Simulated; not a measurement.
Structures of equal composition on the (0001) surface of 4H silicon carbide (Si plane on top): (√3x√3)R30° Pb adatom at H3; (√3x√3)R30° Pb adatom at T4. The slabs share one bottom face, and each structure is named by its start. These are constructed structures in small cells; real faces may alloy, dewet or reconstruct in larger ones, and not all known structures of the face are among them. Slabs of about 10 Å with all that they carry, Fermi-Dirac smearing of 0.025 eV. Bottom of the slabs: H caps. Relaxed from the named starts with such symmetry as they have, on meshes of like density; energies extrapolated to zero smearing; no spin-orbit coupling, no U. Spin-polarised runs, if any, are marked in brackets, and their order is one that fits the cell; the others ran without spin. Where a second, spin-polarised start was run, the lower counts.

Host crystal: 4H silicon carbide, with a band gap (PBE, scalar-relativistic without spin-orbit coupling).

These are r2SCAN, at the PBE geometry (plane waves to 500 eV, PAW) values and carry that method's errors.

Q: Rank these by energy per 1x1 cell (lowest first), as r2SCAN, at the PBE geometry gives it.

A: (√3x√3)R30° Pb adatom at T4 (0.000 eV [spin, 1.0 μB a cell], gap 0.41 eV on the mesh), (√3x√3)R30° Pb adatom at H3 (0.101 eV [spin, 1.0 μB a cell], gap 0.43 eV on the mesh)
